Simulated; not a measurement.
**Effect of biaxial strain +0.83 %, plane normal [111], relaxed out of plane on InAs**

The reference is InAs in the zinc blende structure (space group F-43m, No. 216; a = 6.1863 Å). Axes: x, y, z lie along the cube axes.

Perturbation: biaxial strain +0.83 %, plane normal [111], relaxed out of plane (Cartesian); in-plane vectors clamped, the third vector and the atoms free.

Calculations: Kohn–Sham DFT with the PBE functional, run with PAW and 420 eV plane waves, no spin-orbit coupling. k-mesh 9×9×9 (Γ-centred); smearing 0.05 eV (Fermi–Dirac).

The volume per atom grows by 0.354 Å³, from 29.59 Å³ to 29.95 Å³ and the shortest interatomic distance increases by 0.004 bohr, from 5.062 bohr to 5.066 bohr. The energy increases by 1.3 meV/atom and the pressure (mean of the normal stresses, compression positive) goes from zero to -0.6 GPa. The band gap remains zero and the valley order (the lowest conduction-band minima on the path, energy above the VBM, named in the base's zone) amounts to Γ 0.02 eV; L along [111] 0.67 eV; L along [1-1-1] 0.79 eV. The out-of-plane strain amounts to -0.46 % (rough) and the mean in-plane stress (compression positive) amounts to -0.8 GPa (rough).

Final structure (turned so that z lies along the plane normal):

```xyz
2
Lattice="4.4107 0.0000 0.0000 2.2054 3.8198 0.0000 2.2054 -1.2733 3.5551" Properties=species:S:1:pos:R:3 pbc="T T T"
In     0.0000     0.0000    -0.0072
As     4.4107     0.0000     2.6736
```

Without a gap, meshes like the base's 9×9×9 leave anisotropic stresses uncertain by several tenths of a GPa, and small strain energies with them. Stability against distortions was not tested. All final runs are without spin polarisation. Gaps under 0.05 eV, about the width of the smearing, are given as zero. The zero or small gap of InAs can change with the level of theory.
